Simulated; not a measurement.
Band structure of LuIn3 (Pm-3m, 4 atoms in the cell).

```xyz
4
Lattice="4.5526 0.0000 0.0000 0.0000 4.5526 0.0000 0.0000 0.0000 4.5526" Properties=species:S:1:pos:R:3 pbc="T T T"
Lu     0.0000     0.0000     0.0000
In     0.0000     2.2763     2.2763
In     2.2763     0.0000     2.2763
In     2.2763     2.2763     0.0000
```

Method: PBEsol with spin-orbit coupling, default PAW files made with PBE (plane waves).

Settings: kpoints.mp_grid.grid = 6 6 6; hamiltonian.xc = pbesol; hamiltonian.pseudopotentials = {kind: paw} (the program's default PAW files); magnetization.noncollinear = true; magnetization.spin_orbit = true; scf.occupations.method = fermi_dirac; scf.occupations.width = 0.01 Ry; kpoints.band_path.npoints = 10.

The starting cell comes from a database of published, mostly measured structures (it also holds non-ambient and calculated ones), without a prior relaxation at this level.

Levels in eV from the Fermi level, bands 61 to 68:
```csv
point,61,62,63,64,65,66,67,68
Γ,-1.78,-1.78,-1.78,-1.78,1.97,1.97,2.22,2.22
X,-1.27,-1.27,-1.01,-1.01,1.01,1.01,1.35,1.35
M,-0.38,-0.38,-0.34,-0.34,1.26,1.26,1.89,1.89
R,-2.89,-2.89,-2.65,-2.65,-2.65,-2.65,0.53,0.53
```

Bands cross the Fermi level along this path, so the cell is metallic at this level.

The net moment of the cell came out as 0.00 μB.

Keys are those of the program.
